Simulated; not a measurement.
Defect: interstitial Na in silicon, charge state +1. The step: a direct jump of one Na atom; the atom moves 2.37 Å along (-0.25, 0.25, -0.25) of the unit cell; the moving atom starts with neighbours 4 Si at 2.52, 6 Si at 2.79 Å and ends with 4 Si at 2.52, 6 Si at 2.79 Å. A PBE band (plane-wave PAW, one k-point at (0.250, 0.250, 0.250), 216 host sites, 39 SCF runs with any check of the saddle's order, static, no finite-size correction) gives a forward barrier of 1.08 eV. The program found a first-order saddle point. The charge state is imposed; whether it is stable for some Fermi level was not computed. Sites that were not tried may lie lower.

Single points at the band's start and saddle point can refine it. Rough cost of one point, in units of the band's mean SCF on the same machine:

```
Level                                                   Cost of one point
------------------------------------------------------  -----------------
PBE, a 2×2×2 k-point mesh shifted by half a step                  about 5
r2SCAN at 500 eV, one k-point at (0.250, 0.250, 0.250)            under 2
PBE, Γ point alone                                                under 2
HSE06, Γ point alone                                             about 10
```

Problem. Which of these move the barrier by more than 0.1 eV, and how far does each move it?

Solution. Not one does. PBE, a 2×2×2 k-point mesh shifted by half a step: 0.00 eV; r2SCAN at 500 eV, one k-point at (0.250, 0.250, 0.250): +0.08 eV; PBE, Γ point alone: 0.00 eV; HSE06, Γ point alone: +0.07 eV. Each functional is compared with PBE at the same k-points.

The program is an electronic-structure code.
